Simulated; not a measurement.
Consider BaTiO3 in the cubic perovskite structure (space group Pm-3m, No. 221; a = 3.970 Å).

Now apply this change: Sn takes the place of Ti on all its sites, then cell and atoms are relaxed.

Levels (PAW, earlier PAW set): PBEsol (420 eV, scalar-relativistic without spin-orbit coupling); r2SCAN (500 eV, no spin-orbit coupling); HSE06 (420 eV, scalar-relativistic without spin-orbit coupling); PBEsol+SOC (420 eV, spin-orbit coupling included).

One geometry, relaxed with PBEsol, under each level:

Notes on the quantities. hole mass: degenerate bands, along [100].

| level | band gap | lowest conduction level above the VBM at special points | electron mass | hole mass | pressure |
|---|---|---|---|---|---|
| PBEsol | 0.86 eV | Γ 0.86 eV; X 4.92 eV; R 5.19 eV; M 6.72 eV | 0.16 mₑ (at Γ) | – | 0.01 GPa |
| r2SCAN | 1.68 eV | Γ 1.68 eV; X 5.71 eV; R 6.01 eV; M 7.52 eV | – | – | 1.04 GPa |
| HSE06 | ? | ? | – | – | – |
| PBEsol+SOC | 0.86 eV | Γ 0.86 eV; X 4.92 eV; R 5.03 eV; M 6.71 eV | 0.16 mₑ (at Γ) | 0.66, 1.8 mₑ (at R) | -0.01 GPa |

Q: Give the withheld HSE06 results.

A: 
- HSE06, band gap: 2.61 eV
- HSE06, lowest conduction level above the VBM at special points: Γ 2.61 eV; X 6.86 eV; R 6.97 eV

Single points use the geometry relaxed with PBEsol. Their cutoffs differ, which shifts pressures a little. HSE06 gaps are upper bounds (no full band path). Differences between runs with and without spin-orbit coupling are approximate. Masses are band curvatures over ±0.01 Å⁻¹ around the edge. Whether these cells are dynamically stable was not tested. The runs without spin-orbit coupling are not spin-polarised. Many cubic perovskites are stable only at high temperature; tilts and polar distortions were not tested. This is not the structure that BaTiO3 has at room temperature and ambient pressure.
